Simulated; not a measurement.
**By hand: formation energy of ZnSnO3 (R3c) from the elements**

We look at the formation energy of ZnSnO3 (R3c) from the elements. Reaction: Zn (hcp) + Sn (white tin) + 3/2 O2 (gas) → ZnSnO3 (R3c). Negative: the products are lower in energy. The value is per atom of the solid.

ZnSnO3 (R3c), 10 atoms in the cell; this is a cell from a database of computed structures that this text hasn't matched to a measured one. Conventional cell: a = b = 5.342 Å, c = 14.209 Å, α = β = 90.00°, γ = 120.00°.

The program with PAW potentials; structures come from PBE relaxations, nuclei static, no net charge. The program runs with its default PAW set. Other levels take these structures. The lattices are those relaxed with PBE, so at other levels the solids can be strained, which adds to the spread. A dispersion term (D3(BJ), or D4 for r2SCAN) was computed beside these levels and is taken off wherever the name lacks it. The runs are scalar-relativistic, without spin-orbit coupling.

Total energies of the cells in eV, at zero smearing width. They compare only within one column; the weights balance every element.

```csv
cell,atoms,weight,PBE,PBE+D3(BJ)
ZnSnO3 (R3c),10,+1,-22091.23276,-22093.51014
Zn (hcp),2,−1,-6638.06094,-6638.86478
Sn (white tin),2,−1,-12048.34329,-12049.08740
O2 (gas),2,−3,-1129.93688,-1129.94420
```

PBE: (-22091.23276) − (-6638.06094) − (-12048.34329) − 3 × (-1129.93688) = -15.018 eV; dividing by 10 atoms gives -1.50 eV/atom.

PBE+D3(BJ): (-22093.51014) − (-6638.86478) − (-12049.08740) − 3 × (-1129.94420) = -15.725 eV; dividing by 10 atoms gives -1.57 eV/atom.

What follows from the PBE value: A formula unit of ZnSnO3 has 5 atoms, so it forms with -1.5018 × 5 = -7.509 eV, or -724.5 kJ/mol at 96.485 kJ/mol per eV.
